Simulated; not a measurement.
Consider the energy of configuration A over configuration B. The value is E(A) − E(B).

Cell A: a slab of SrTiO3 (cubic perovskite, Pm-3m) cut along (100), 17 atoms, square cell of 3.94 Å (15.5 Å²), symmetry P4/mmm, 11.8 Å thick under 16 Å of vacuum, in-plane vectors held at the crystal's; planes from bottom to top: SrO | TiO2 | SrO | TiO2 | SrO | TiO2 | SrO; all atoms within 0.5 Å of the crystal's sites, so no reconstruction; spin state with PBE: run without spin, k-point mesh 8×8×1.
```
CELL_PARAMETERS angstrom
      3.93642     0.00000     0.00000
      0.00000     3.93642     0.00000
      0.00000     0.00000    27.80926
ATOMIC_POSITIONS crystal
  Sr 0.00000 0.00000 0.29511
  O  0.50000 0.50000 0.28717
  Ti 0.50000 0.50000 0.35608
  O  0.50000 0.00000 0.35765
  O  0.00000 0.50000 0.35765
  Sr 0.00000 0.00000 0.43083
  O  0.50000 0.50000 0.42922
  Ti 0.50000 0.50000 0.50000
  O  0.50000 0.00000 0.50000
  O  0.00000 0.50000 0.50000
  Sr 0.00000 0.00000 0.56917
  O  0.50000 0.50000 0.57078
  Ti 0.50000 0.50000 0.64392
  O  0.50000 0.00000 0.64235
  O  0.00000 0.50000 0.64235
  Sr 0.00000 0.00000 0.70489
  O  0.50000 0.50000 0.71283
```

Cell B: a slab of composition Sr4Ti3O10 built on SrTiO3 (cubic perovskite, Pm-3m) (100), with 12 atoms on that crystal's sites, 17 atoms, square cell of 3.94 Å (15.5 Å²), symmetry P4mm, 12.2 Å thick under 16 Å of vacuum, in-plane vectors held at the crystal's; planes from bottom to top: SrO | TiO2 | SrO | TiO2 | SrO × 2 | TiO2, its two faces unlike (dipole correction applied); spin state with PBE: run without spin, k-point mesh 8×8×1.
```yaml
crystal:
  lattice:
    - [3.93642, 0.00000, 0.00000]
    - [0.00000, 3.93642, 0.00000]
    - [0.00000, 0.00000, 28.44181]
  atoms:
    - { symbol: Sr, position: [0.00000, 0.00000, 0.29111] }
    - { symbol: O, position: [0.50000, 0.50000, 0.28360] }
    - { symbol: Ti, position: [0.50000, 0.50000, 0.35119] }
    - { symbol: O, position: [0.50000, 0.00000, 0.35253] }
    - { symbol: O, position: [0.00000, 0.50000, 0.35253] }
    - { symbol: Sr, position: [0.00000, 0.00000, 0.42289] }
    - { symbol: O, position: [0.50000, 0.50000, 0.42245] }
    - { symbol: Ti, position: [0.50000, 0.50000, 0.49283] }
    - { symbol: O, position: [0.50000, 0.00000, 0.49173] }
    - { symbol: O, position: [0.00000, 0.50000, 0.49173] }
    - { symbol: Sr, position: [0.00000, 0.00000, 0.55435] }
    - { symbol: O, position: [0.50000, 0.50000, 0.56185] }
    - { symbol: Sr, position: [0.50000, 0.50000, 0.65257] }
    - { symbol: O, position: [0.00000, 0.00000, 0.64173] }
    - { symbol: Ti, position: [0.00000, 0.00000, 0.70643] }
    - { symbol: O, position: [0.00000, 0.50000, 0.71093] }
    - { symbol: O, position: [0.50000, 0.00000, 0.71093] }
```

Plane-wave PAW calculations with the program, its default PAW set, cutoff 420 eV, 500 eV for r2SCAN. The structures are at rest with PBE, within the held lattices; other levels are single points on them. HSE06 runs on coarser k-point meshes, mended by the PBE difference between the two meshes. Neutral cells; Fermi-Dirac smearing of at most 0.05 eV in the solids, energies taken to zero width. The lattices are those relaxed with PBE or held as stated, so at other levels the solids can be strained, which adds to the spread. A dispersion term (D3(BJ), or D4 for r2SCAN) was computed beside these levels and is taken off wherever the name lacks it. Static lattices, no vibrational contributions. No structure search was made; lower ones may exist. Values are for these cell sizes. Cell B has symmetry P4mm and got no random move, so less symmetric positions, which may lie lower, weren't tried.

Question: Give the value at the level PBE.

Answer: -0.52 eV for A less B, so A lies lower.

Question: List the value at the remaining levels and say how far they part.

Answer: 
```json
[
 {"Method": "r2SCAN", "value (eV)": "-0.75", "less PBE": "-0.23"},
 {"Method": "HSE06", "value (eV)": "-0.70", "less PBE": "-0.18"}
]
```

The levels span 0.23 eV, from r2SCAN (-0.75) to PBE (-0.52).
